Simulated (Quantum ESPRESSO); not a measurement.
**A self-consistent single point of Zr3Sb (I-4, 16 atoms in the cell) with Quantum ESPRESSO**

Computed with PBEsol, PSlibrary ultrasoft (PBE) pseudopotentials (plane waves; Quantum ESPRESSO).

This input was run:

```fortran
&CONTROL
   calculation = 'scf'
   prefix = 'pwscf'
   outdir = './work'
   pseudo_dir = './'
   tprnfor = .true.
   tstress = .true.
/
&SYSTEM
   ibrav = 0
   nat = 16
   ntyp = 2
   ecutwfc = 55
   ecutrho = 330
   occupations = 'smearing'
   smearing = 'cold'
   degauss = 0.0147
   input_dft = 'pbesol'
/
&ELECTRONS
   conv_thr = 1.0d-10
   mixing_beta = 0.7
/
ATOMIC_SPECIES
Zr    91.2240  Zr.pbe-spn-rrkjus_psl.1.0.0.UPF
Sb   121.7600  Sb.pbe-n-rrkjus_psl.1.0.0.UPF
ATOMIC_POSITIONS {crystal}
Zr    0.1302700000    0.3167200000    0.0258900000
Zr    0.6832800000    0.7091700000    0.8135500000
Zr    0.2908300000    0.1043800000    0.9741100000
Zr    0.8956200000    0.8697300000    0.1864500000
Zr    0.0003300000    0.6680400000    0.6166900000
Zr    0.3319600000    0.9486500000    0.3322900000
Zr    0.0513500000    0.3836400000    0.3833100000
Zr    0.6163600000    0.9996700000    0.6677100000
Zr    0.9462700000    0.5468900000    0.9680600000
Zr    0.4531100000    0.4211700000    0.3993800000
Zr    0.5788300000    0.9782100000    0.0319400000
Zr    0.0217900000    0.0537300000    0.6006200000
Sb    0.4925900000    0.2388300000    0.6743200000
Sb    0.7611700000    0.4354900000    0.2537600000
Sb    0.5645100000    0.8182700000    0.3256800000
Sb    0.1817300000    0.5074100000    0.7462400000
K_POINTS {automatic}
4 4 4  0 0 0
CELL_PARAMETERS {angstrom}
  -5.7022050000     5.7022050000     2.8567400000
   5.7022050000    -5.7022050000     2.8567400000
   5.7022050000     5.7022050000    -2.8567400000
```

Output, abridged:

```
     file Zr.pbe-spn-rrkjus_psl.1.0.0.UPF: wavefunction(s)  4S renormalized
     file Sb.pbe-n-rrkjus_psl.1.0.0.UPF: wavefunction(s)  5S renormalized

     Message from routine setup:
     using ibrav=0 with symmetry is DISCOURAGED, use correct ibrav instead
     G-vector sticks info
     --------------------
     sticks:   dense  smooth     PW     G-vecs:    dense   smooth      PW
     Sum        4319    2887    855               253955   138105   22749

     bravais-lattice index     =            0
     lattice parameter (alat)  =      16.1670  a.u.
     unit-cell volume          =    2507.3385 (a.u.)^3
     number of atoms/cell      =           16
     number of atomic types    =            2
     number of electrons       =       164.00
     number of Kohn-Sham states=           98
     kinetic-energy cutoff     =      55.0000  Ry
     charge density cutoff     =     330.0000  Ry
     scf convergence threshold =      1.0E-10
     mixing beta               =       0.7000
     number of iterations used =            8  plain     mixing
     Exchange-correlation= PBESOL
                           (   1   4  10   8   0   0   0)

     crystal axes: (cart. coord. in units of alat)
               a(1) = (  -0.666520   0.666520   0.333919 )
               a(2) = (   0.666520  -0.666520   0.333919 )
               a(3) = (   0.666520   0.666520  -0.333919 )

     reciprocal axes: (cart. coord. in units 2 pi/alat)
               b(1) = (  0.000000  0.750165  1.497369 )
               b(2) = (  0.750165  0.000000  1.497369 )
               b(3) = (  0.750165  0.750165  0.000000 )

     ./Zr.pbe-spn-rrkjus_psl.1.0.0.UPF
     Pseudo is Ultrasoft + core correction, Zval = 12.0
     Using radial grid of 1225 points,  6 beta functions with:
     Q(r) pseudized with 0 coefficients

     ./Sb.pbe-n-rrkjus_psl.1.0.0.UPF
     Pseudo is Ultrasoft + core correction, Zval =  5.0
   [... lines left out ...]
        k(    2) = (   0.1875412   0.1875412   0.0000000), wk =   0.1250000
        k(    3) = (  -0.3750825  -0.3750825   0.0000000), wk =   0.0625000
        k(    4) = (   0.1875412   0.0000000   0.3743423), wk =   0.2500000
        k(    5) = (   0.3750825   0.1875412   0.3743423), wk =   0.2500000
        k(    6) = (  -0.3750825   0.0000000  -0.7486845), wk =   0.1250000
        k(    7) = (  -0.1875412   0.1875412  -0.7486845), wk =   0.2500000
        k(    8) = (   0.3750825   0.3750825   0.7486845), wk =   0.0625000
        k(    9) = (   0.0000000   0.0000000   0.7486845), wk =   0.0625000
        k(   10) = (  -0.7501649  -0.1875412  -0.3743423), wk =   0.2500000
        k(   11) = (   0.0000000   0.3750825   0.0000000), wk =   0.1250000
        k(   12) = (  -0.5626237  -0.1875412   0.0000000), wk =   0.1250000
        k(   13) = (  -0.7501649  -0.7501649  -1.4973691), wk =   0.0312500
        k(   14) = (   0.1875412   0.3750825  -0.3743423), wk =   0.2500000

     Dense  grid:   253955 G-vectors     FFT dimensions: (  96,  96,  96)

     Smooth grid:   138105 G-vectors     FFT dimensions: (  80,  80,  80)

     Initial potential from superposition of free atoms

     starting charge     163.9723, renormalised to     164.0000
     Self-consistent Calculation

     iteration #  1     ecut=    55.00 Ry     beta= 0.70
     Davidson diagonalization with overlap
     ethr =  1.00E-02,  avg # of iterations =  2.0

     Threshold (ethr) on eigenvalues was too large:
     Diagonalizing with lowered threshold

     Davidson diagonalization with overlap
     ethr =  4.08E-04,  avg # of iterations =  2.0

     total energy              =   -1270.42247639 Ry
     estimated scf accuracy    <       0.70816738 Ry

     iteration #  2     ecut=    55.00 Ry     beta= 0.70
     Davidson diagonalization with overlap
     ethr =  4.32E-04,  avg # of iterations =  8.4

     total energy              =   -1268.92467337 Ry
     estimated scf accuracy    <      20.60151566 Ry

     iteration #  3     ecut=    55.00 Ry     beta= 0.70
     Davidson diagonalization with overlap
     ethr =  4.32E-04,  avg # of iterations =  8.5

     total energy              =   -1270.63189691 Ry
     estimated scf accuracy    <       1.45770562 Ry

   [... 12 blocks of this kind left out ...]

     iteration # 16     ecut=    55.00 Ry     beta= 0.70
     Davidson diagonalization with overlap
     ethr =  3.55E-12,  avg # of iterations =  2.0

     total energy              =   -1270.75621242 Ry
     estimated scf accuracy    <          4.9E-10 Ry

     iteration # 17     ecut=    55.00 Ry     beta= 0.70
     Davidson diagonalization with overlap
     ethr =  2.99E-13,  avg # of iterations =  5.6
     End of self-consistent calculation

          k = 0.0000 0.0000 0.0000 ( 17241 PWs)   bands (ev):

   -35.9681 -35.9402 -35.9351 -35.9351 -35.7923 -35.7624 -35.7288 -35.7288
   -35.7250 -35.7144 -35.6966 -35.6966 -14.2852 -14.2290 -14.2290 -14.2181
   -14.1450 -14.1353 -14.1328 -14.1328 -14.1224 -14.0835 -14.0835 -14.0742
   -14.0055 -13.9827 -13.9703 -13.9703 -13.9505 -13.8555 -13.8555 -13.8407
   -13.8249 -13.8170 -13.7993 -13.7888 -13.7750 -13.7750 -13.7424 -13.7232
   -13.7232 -13.7108 -13.6432 -13.6432 -13.5655 -13.5058 -13.4873 -13.4873
     2.2092   2.9849   2.9849   3.0850   8.0357   8.1576   8.8332   8.8332
     9.3288   9.3288   9.3680   9.7555   9.7555   9.8024   9.8218   9.9350
    10.3740  11.1711  11.2156  11.3375  11.3375  11.4273  11.5929  11.6446
    11.6446  11.8108  11.9396  11.9396  12.0094  12.0240  12.1379  12.4088
    12.4088  12.4998  12.9069  13.0890  13.1716  13.1716  13.3974  13.6537
    13.6537  13.8422  14.2105  14.2780  14.3430  14.3430  14.4872  14.5865
    14.7442  14.8802

          k = 0.1875 0.1875 0.0000 ( 17244 PWs)   bands (ev):

   -35.9669 -35.9406 -35.9366 -35.9346 -35.7898 -35.7619 -35.7400 -35.7288
   -35.7184 -35.7143 -35.6966 -35.6948 -14.2745 -14.2327 -14.2234 -14.2101
   -14.1721 -14.1503 -14.1407 -14.1336 -14.1211 -14.1068 -14.0741 -14.0466
   -14.0246 -13.9967 -13.9623 -13.9433 -13.9215 -13.8755 -13.8688 -13.8333
   -13.8280 -13.8147 -13.7967 -13.7836 -13.7732 -13.7534 -13.7421 -13.7263
   -13.7176 -13.7056 -13.6485 -13.6428 -13.5639 -13.5127 -13.5059 -13.4873
     2.2970   2.8637   3.0050   3.1007   8.1085   8.2237   8.7064   8.8838
     9.1580   9.2824   9.3652   9.3878   9.6929   9.8429   9.9005   9.9514
    10.7530  11.0972  11.2297  11.3580  11.3861  11.5019  11.5292  11.6366
    11.7538  11.7949  11.8748  11.9326  12.0239  12.1125  12.2380  12.3658
    12.4742  12.5217  12.8370  12.9337  13.1359  13.2103  13.4865  13.5707
    13.7555  13.9069  14.0983  14.3019  14.3282  14.3795  14.4101  14.5901
    14.6691  14.8669

   [... 12 blocks of this kind left out ...]

     the Fermi energy is    12.7339 ev

!    total energy              =   -1270.75621242 Ry
   [... lines left out ...]
     atom    4 type  1   force =     0.00041443    0.00101158    0.00157135
     atom    5 type  1   force =     0.00024973    0.00049183   -0.00000311
     atom    6 type  1   force =     0.00049183   -0.00024973    0.00000311
     atom    7 type  1   force =    -0.00024973   -0.00049183   -0.00000311
     atom    8 type  1   force =    -0.00049183    0.00024973    0.00000311
     atom    9 type  1   force =    -0.00150775    0.00192868    0.00156858
     atom   10 type  1   force =     0.00192868    0.00150775   -0.00156858
     atom   11 type  1   force =     0.00150775   -0.00192868    0.00156858
     atom   12 type  1   force =    -0.00192868   -0.00150775   -0.00156858
     atom   13 type  2   force =     0.00006933    0.00009656   -0.00068315
     atom   14 type  2   force =     0.00009656   -0.00006933    0.00068315
     atom   15 type  2   force =    -0.00006933   -0.00009656   -0.00068315
     atom   16 type  2   force =    -0.00009656    0.00006933    0.00068315

     Total force =     0.007184     Total SCF correction =     0.000020

          total   stress  (Ry/bohr**3)                   (kbar)     P=      -35.37
  -0.00024056   0.00000000   0.00000000          -35.39        0.00        0.00
  -0.00000000  -0.00024056   0.00000000           -0.00      -35.39        0.00
   0.00000000   0.00000000  -0.00024022            0.00        0.00      -35.34

   JOB DONE.
```

The run converged in 17 iterations.

The starting cell comes from a database of computed structures (which also holds hypothetical and non-ambient phases and stackings), without a prior relaxation at this level. With a pressure of about -4 GPa the cell is away from its equilibrium volume at this level.

Cost on one core of a shared machine: roughly 30 min.
